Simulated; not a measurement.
Slabs of growing thickness of the unreconstructed (010) surface of MnP-type NiSi (top plane 2 Ni + 2 Si, bottom plane 2 Ni + 2 Si), cut through 10 bonds a cell: one cell (area 29.075 Å²), one k-mesh (7x7x1), Fermi-Dirac smearing 0.1 eV, no spin, all atoms relaxed, both faces alike. ε = E − N × (-3238.18 eV), an offset taken to keep the numbers short.

All values below come from PBE (plane waves to 420 eV, PAW).

| atoms N | ε (eV) | work function (eV) |
|---|---|---|
| 20 | 4.891 | 4.79 |
| 28 | 4.144 | 4.75 |
| 36 | 3.415 | 4.77 |
| 44 | 2.734 | 4.77 |
| 60 | 1.303 | 4.77 |
| 76 | ? | 4.77 |

Question: Fit ε = 2Aγ + N δ to the rows given, find the surface energy γ and predict ε for the thickest slab.

Answer: Least squares gives δ = -0.0894 eV an atom and an intercept of 6.657 eV, so γ = 6.657/(2 × 29.075) eV/Å² × 16.02 = 1.83 J/m². For N = 76: 6.657 + 76 × (-0.0894) = -0.137 eV; the run gave -0.119 eV, 0.018 eV from the prediction. Against a separate bulk run in a cell laid along the same planes the thickest slab gives γ = 1.83 J/m².

Left out: N = 12 (under 5 Å).
